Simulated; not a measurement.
A junction of BaS and NaI (rock salt type) with the (001) plane, the lattice of NaI, plain interfaces has a valence offset of -0.31 eV and a conduction offset of +1.16 eV (NaI less BaS; cell of 6/6 layers).

Plane-wave PAW runs of the program at 420 eV without spin–orbit coupling: superlattices relaxed at PBE give the line-up of the potential, and HSE06 the edges of the strained bulks, on coarser meshes and at the points of PBE's edges. Conduction edges are the lowest valleys, and lattices are PBE's, which mostly lie over measured ones. Materials are held in the type named, stable or not, and perovskites are cubic and untilted by symmetry.

The pair is picked from cases where an offset moves by 0.05 eV or more; larger jumps than 0.2 eV per 1 % of strain, or 0.6 eV, are left out as doubtful line-ups.

Q: How do they change on going to the (110) plane (cell of 7/7 layers)?

A: The valence offset moves by -0.14 eV to -0.45 eV, and the conduction offset moves by -0.13 eV to +1.03 eV.
